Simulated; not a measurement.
H2O on phosphorene, one in a 3x2 cell, energies for each (91.7 Å²). Energies are against H2O(g), without zero-point or thermal terms; each row is named by its start (#2, #3: further inequivalent places of a kind).

These are PBE with D3(BJ) dispersion (plane waves to 420 eV, PAW) values and carry that method's errors.

Slab: 27 atoms; k 2x2x1, smearing 0.01 eV, dipole-corrected; 1 atoms held, the rest relaxed; each run with such symmetry as its start has; no spin, no spin-orbit, no U.

A negative adsorption energy means that the adsorbate is more stable on the surface than in its reference. Starts that drift may end in the same place. Heights count from the host atoms within 0.3 Å of the top one.

| starting site | E_ads (eV) | height (Å) | nearest host atom (Å) | bonded to | change of the vacuum step (eV) | lateral drift (Å) |
|---|---|---|---|---|---|---|
| top P | -0.17 | 3.01 | P 3.37 | none within bonding distance | 0.07 | 1.5 |
| hollow P-P-P | -0.20 | 2.84 | P 3.38 | none within bonding distance | 0.20 | 0.9 |
| hollow P-P-P #2 | -0.20 | 2.85 | P 3.42 | none within bonding distance | 0.23 | 0.2 |
| bridge P-P (span 2.2 Å) | -0.15 | 3.12 | P 3.32 | none within bonding distance | 0.13 | 0.1 |
